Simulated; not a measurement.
Input for TiS2 alone, frozen as in the stack (TiS2 octahedral (1T)):

Input:
```yaml
crystal:
  lattice:
    - [3.48297305, 0.0, 0.0]
    - [-1.741486525, 3.016343142, 0.0]
    - [0.0, 0.0, 27.06]
  atoms:
    - { symbol: S, position: [0.333333333, 0.666666667, 0.58267279] }
    - { symbol: Ti, position: [0.0, 0.0, 0.634171414] }
    - { symbol: S, position: [0.666666667, 0.333333333, 0.685474589] }
  symmetry: { detect: true }
basis:
  ecutwfc: 420
  ecutrho_ratio: 4
  xc_grid: 2
kpoints:
  mp_grid: { grid: [15, 15, 1] }
hamiltonian:
  xc: pbe
  dispersion: none
  pseudopotentials: { kind: paw }
scf:
  n_extra_bands: 13
  occupations: { method: fermi_dirac, width: 0.05 }
output:
  forces: true
  eigenvalues: true
efield:
  axis: 3
  dipole_correction: true
```

Computed with PBE (plane waves to 420 eV, PAW). Spin–orbit coupling is left out; the runs are not spin-polarised. Its k-point mesh 15×15×1, Fermi–Dirac width 0.05 eV. A dipole correction is on.

**Question.** What does the end of the output print (band table and long remarks left out, numbers rounded to eight decimals)?

**Answer.** 
```
SCF converged after 8 iterations
Free energy (F): -4307.671821 eV
Harris-Foulkes:  -4307.671821 eV  (|F-HF|=3.34e-9)
Internal energy: -4307.670845 eV  (E = F + TS)
E sigma→0 (E₀):  -4307.671333 eV
Entropy (-TS):   -0.000975 eV (-0.325 meV/atom)
Fermi energy:    -3.120373 eV
Dipole field:    D = 0.000488 V/Å  (p = 0.000766 e·Å, saw-weighted, corrected)
Work function:   Φ+ = 5.8754 eV   Φ− = 5.8886 eV
Levels:          The Fermi level and band energies are counted from a zero that moves with the ramp; work functions are not
--- Per-component energies (eV) ---
  E_band       = -476.101090
  E_kinetic    = 483.243128
  E_local      = -17693.690204  (includes V_loc(G=0)·N_el)
  E_nonlocal   = 62.442549
  E_hartree    = 8573.342655
  E_xc         = -291.643663
  E_vxc        = -296.662138  (∫ρ·V_xc dr)
  E_paw        = -2246.541250  (= ΣΔE_a)
  E_vpaw       = -178.124750  (= ΣTr[D̂ρ^β])
  E_aug_tail   = 0.000127  (compensation charges beyond the density's cutoff)
  E_efield     = 0.000000  (sawtooth field / dipole correction)
  E_vefield    = -0.000015  (∫n·V_field dr)
  E_ewald      = 6805.175813
  E_smearing   = -0.000975  (= −TS)
  E_closure    = 0.000000  (closes the sum)
  Σ components = -4307.671821   (vs F -4307.671821, Δ=0.00e0)
--- Forces (eV/Å), atoms counted from 1 ---
  atom   1  S      0.00000000    0.00000000     0.02353595
  atom   2  Ti    0.00000000     0.00000000    -0.03358185
  atom   3  S      0.00000000     0.00000000     0.01007976
  max |Σ_I F_I| component: 3.39e-5 eV/Å
```

Cost: very roughly 24 core-seconds.
